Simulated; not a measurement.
Defect migration in TiSi2 (Cmcm): Ti vacancy, neutral cell. The step: one Ti atom jumps into the vacancy from a nearby Ti site; the atom moves 3.30 Å along (0.00, 0.20, 0.51) of the unit cell; the moving atom starts with neighbours 2 Si at 2.60, 2 Si at 2.61, Si at 2.66, 2 Si at 2.68, Si at 2.69, 2 Si at 2.82; Ti at 3.30 Å and ends with 2 Si at 2.60, 2 Si at 2.61, Si at 2.66, 2 Si at 2.68, Si at 2.69, 2 Si at 2.82; Ti at 3.30 Å. DFT values are from the program (plane-wave PAW, 420 eV unless said) in a cell of 72 host sites, spin-restricted, static, with no finite-size correction. Forms of the defect that were not tried may lie lower. For the PBE band: the saddle point's order was not checked, and it lies on a symmetry element of the cell, where a band can be held.

| Level | Forward barrier (eV) | Cost of the band or of the saddle's single point |
|---|---|---|
| CHGNet universal potential (has no charge state), its own band | 1.60 | - |
| PBE, a 2×1×2 k-point mesh shifted by half a step along a and c, band relaxed | 4.68 | very roughly 60 core-minutes |
| PBE, a 3×2×4 k-point mesh shifted by half a step, same geometries | 4.75 | about 10 core-minutes (a rough figure) |
| r2SCAN at 500 eV, a 2×1×2 k-point mesh shifted by half a step along a and c, same geometries | [?] | around 5 core-minutes (rough) |

**Question.** Fill in the missing entries.

**Answer.** 
- r2SCAN at 500 eV, a 2×1×2 k-point mesh shifted by half a step along a and c, same geometries, Forward barrier (eV): 4.90

The program is a quantum-chemistry and plane-wave code.
